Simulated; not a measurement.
**Ru vacancy + Au on the Ru site in hcp Ru**

All values below come from PBE, PAW (plane waves to 420 eV). Set-up: 48-site cell; 4×4×4 shifted k-points; start: the Ru site; Ru 2.66 Å away; no spin–orbit coupling; not converged in cell size; the relaxation kept the symmetry of the starting site; relaxed from one start, so a lower configuration may exist; flagged in the runs: a host that isn't quite at rest in this cell.

Neighbours after relaxation, in Å: of the emptied site: Au 2.57, Ru 2.63, Ru 2.63, Ru 2.63, Ru 2.67, Ru 2.67, Ru 2.71, Ru 2.71 (the shell may go on); of the Au atom: Ru 2.68, Ru 2.68, Ru 2.71, Ru 2.71, Ru 2.73, Ru 2.77, Ru 2.77, Ru 2.78 (the shell may go on).

Formation energies E_f are those of the neutral cell. Chemical conditions: host crystal and elements as references (Δμ(Ru) = 0.00 eV, Δμ(Au) = 0.00 eV; Au taken from its element, since no compound that bounds it was computed at this level; only phases computed here count, gases as isolated molecules at 0 K). Reference phases: Au: fcc Au, Ru: hcp Ru.

The name describes the start; the neighbours show where the atoms ended.

| charge | moment (μB) | largest move off a lattice site (Å) | E_f, host crystal and elements as references (eV) |
|---|---|---|---|
| 0 | not spin-polarised | 0.09 | 3.53 |

Flagged in the runs: a host that isn't quite at rest in this cell.

All states together cost very roughly 40 core-minutes.
